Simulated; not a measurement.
Starting structure for Sn on the 1x1 (0001) surface of hcp Co, ferromagnetic, one in a 3x3 cell, started at the site 'hollow Co-Co-Co over Co at depth 2.0 Å'.

```xyz
37
Lattice="7.4788 0.0000 0.0000 -3.7394 6.4768 0.0000 0.0000 0.0000 25.5000" Properties=species:S:1:pos:R:3 pbc="T T T"
Co     1.2465     0.7196     9.7630
Co     0.0000     2.8786     9.7630
Co    -1.2465     5.0375     9.7630
Co     3.7394     0.7196     9.7630
Co     2.4929     2.8786     9.7630
Co     1.2465     5.0375     9.7630
Co     6.2323     0.7196     9.7630
Co     4.9858     2.8786     9.7630
Co     3.7394     5.0375     9.7630
Co     0.0000     1.4393    11.7164
Co    -1.2465     3.5982    11.7164
Co    -2.4929     5.7571    11.7164
Co     2.4929     1.4393    11.7164
Co     1.2465     3.5982    11.7164
Co     0.0000     5.7571    11.7164
Co     4.9858     1.4393    11.7164
Co     3.7394     3.5982    11.7164
Co     2.4929     5.7571    11.7164
Co     1.2465     0.7196    13.7836
Co     0.0000     2.8786    13.7836
Co    -1.2465     5.0375    13.7836
Co     3.7394     0.7196    13.7836
Co     2.4929     2.8786    13.7836
Co     1.2465     5.0375    13.7836
Co     6.2323     0.7196    13.7836
Co     4.9858     2.8786    13.7836
Co     3.7394     5.0375    13.7836
Co     0.0000     1.4393    15.7370
Co    -1.2465     3.5982    15.7370
Co    -2.4929     5.7571    15.7370
Co     2.4929     1.4393    15.7370
Co     1.2465     3.5982    15.7370
Co     0.0000     5.7571    15.7370
Co     4.9858     1.4393    15.7370
Co     3.7394     3.5982    15.7370
Co     2.4929     5.7571    15.7370
Sn     1.2465     0.7196    18.0370
```

Method: PBE (plane waves to 420 eV, PAW).

Slab: 37 atoms, 6.0 Å thick at the start under the adsorbate (thin: gaps and levels are the slab's own); k 5x5x1, smearing 0.1 eV, dipole-corrected; 18 atoms held, the rest relaxed; held to the start's symmetry, so lower structures may exist; spin-polarised, no spin-orbit, no U, no dispersion correction. Held atoms (counted from 1): 1, 2, 3, 4, 5, 6, 7, 8, 9, 10, 11, 12, 13, 14, 15, 16, 17, 18.

**Question.** Which atoms move most when this structure relaxes, how far, and what energy is gained?

**Answer.** the energy falls by 0.091 eV. The run ends with a moment of 59.7 μB a cell. At the end it is bonded to 3 Co. In PBE it is, or lies within 0.03 eV of, the lowest of the starts that converged. Moves over a fifth of the largest (Å, atoms counted from 1):

| atom | Δx | Δy | Δz |
|---|---|---|---|
| Sn37 | 0.00 | 0.00 | -0.16 |
| Co28 | -0.03 | 0.02 | -0.01 |
| Co30 | 0.00 | -0.04 | -0.01 |
| Co31 | 0.03 | 0.02 | -0.01 |

Path of the relaxation:

```
step  E − E_final (eV)  largest force component (eV/Å)
----  ----------------  ------------------------------
1                0.091                           0.921
2                0.023                           0.352
3                0.006                           0.158
4                0.000                           0.009
5                0.000                           0.009
```
